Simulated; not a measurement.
# Response to strain in CsSnI3

Start from CsSnI$_{3}$ in the cubic perovskite structure (space group Pm-3m, No. 221; a = 6.131 Å).

Strains are applied to the cell and any free atomic positions relax.

Level of theory: PBEsol, PAW, 420 eV (spin-orbit coupling left out).

| isotropic strain (%) | pressure (GPa) |
|---|---|
| -3 | 2.1 |
| -2.4 | ? |
| -1.8 | 1.1 |
| -1.2 | 0.7 |
| -0.6 | 0.3 |
| 0 | 0.0 |

Fit P = P₀ − Bδ + Cδ² with δ = (1 + ε)³ − 1 to the rows shown and predict the withheld row.

Least squares on the printed values gives P₀ = 0.0 GPa, B = 16.1 GPa, C = 91.6 GPa (largest residual 0.0 GPa); this predicts 1.6 GPa, and the run gives 1.6 GPa, in agreement.

Stability against distortions was not tested. All final runs are without spin polarisation. Many cubic perovskites are stable only at high temperature; tilts and polar distortions were not tested.
